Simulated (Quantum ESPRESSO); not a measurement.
How a calculation on AlN (P6_3mc, 12 atoms in the cell) responds to its settings

```
AlN
1.0
    3.11483     0.00000     0.00000
   -1.55741     2.69752     0.00000
    0.00000     0.00000    15.28433
Al N
6 6
Direct
  0.00000   0.00000   0.00000
  0.00000   0.00000   0.50000
  0.66667   0.33333   0.83325
  0.33333   0.66667   0.33325
  0.66667   0.33333   0.16650
  0.33333   0.66667   0.66650
  0.00000   0.00000   0.87460
  0.00000   0.00000   0.37460
  0.66667   0.33333   0.70785
  0.33333   0.66667   0.20785
  0.66667   0.33333   0.04150
  0.33333   0.66667   0.54150
```

Base run A: Quantum ESPRESSO with PBEsol, GBRV 1.5 ultrasoft (PBESOL) pseudopotentials, self-consistent single point.

Its settings: ecutwfc = 40 Ry; ecutrho = 200 Ry; occupations = smearing; smearing = marzari-vanderbilt; degauss = 0.0073499 Ry; potentials = {Al: al_pbesol_v1.uspp.F.UPF, N: n_pbesol_v1.2.uspp.F.UPF}; K_POINTS = automatic 6 6 2 0 0 0; conv_thr = 1e-08 Ry; mixing_beta = 0.4.

The starting cell was generated: these elements placed on a structure prototype, without a prior relaxation; it need not be a known phase or ordering of this composition. Its lattice was rescaled by a random factor within 2.5 % of one. In the base run, with a pressure of about -4 GPa the cell is away from its equilibrium volume at this level.

ΔF is the free energy per atom less that of run A. 

```
run                                   change  ΔF (meV/atom)  pressure (GPa)  largest force (eV/Å)  gap on the mesh (eV)  iterations
---  ---------------------------------------  -------------  --------------  --------------------  --------------------  ----------
A                                       base           0.00           -3.73                 0.154                 3.676          10
B              diagonalization: default → cg           0.00           -3.73                 0.154                 3.676           9
C            diagonalization: default → paro           0.00           -3.73                 0.154                 3.676           8
D    diagonalization: default → rmm-davidson           0.00           -3.73                 0.154                 3.676          11
E        diagonalization: default → rmm-paro           0.00           -3.72                 0.154                 3.676          11
F              diago_david_ndim: default → 3           0.00           -3.73                 0.154                 3.676          10
G              diago_david_ndim: default → 4           0.00           -3.73                 0.154                 3.676          10
H             diago_full_acc: default → true           0.00           -3.73                 0.154                 3.676          11
```

Runs B, C, D, E, F, G, H reached the same state as A (within 1 meV/atom). The fewest iterations to that state were 8 (C); the most were 11.
